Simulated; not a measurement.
## KCl, pressure series

Base system: KCl in the rock salt structure (space group Fm-3m, No. 225; a = 6.2923 Å).

Cell and atoms are relaxed at each pressure.

All numbers come from r2SCAN, no spin-orbit coupling.

| variant | lattice parameter a | electron mass |
|---|---|---|
| base | 6.292 Å | 0.45 mₑ (at Γ) |
| pressure −2 GPa | 6.616 Å | 0.47 mₑ (at Γ) |
| pressure −1 GPa | 6.421 Å | 0.46 mₑ (at Γ) |
| pressure 0.3 GPa | 6.261 Å | 0.44 mₑ (at Γ) |
| pressure 0.7 GPa | 6.222 Å | 0.44 mₑ (at Γ) |
| pressure 1.5 GPa | 6.154 Å | 0.44 mₑ (at Γ) |
| pressure 3 GPa | 6.052 Å | 0.43 mₑ (at Γ) |
| pressure 5 GPa | 5.945 Å | 0.42 mₑ (at Γ) |
| pressure 7.5 GPa | 5.839 Å | 1.2 mₑ along k, 0.45 mₑ across (at X) |
| pressure 10 GPa | 5.754 Å | 1.2 mₑ along k, 0.44 mₑ across (at X) |

The levels and masses belong to the bands next to the band gap. Load acts through the strain it causes; cell and atoms are relaxed under it. Masses are band curvatures over ±0.01 Å⁻¹ around the edge. Along k means along the line from Γ to the band edge. Whether these cells are dynamically stable was not tested. No other phases were tried under pressure.
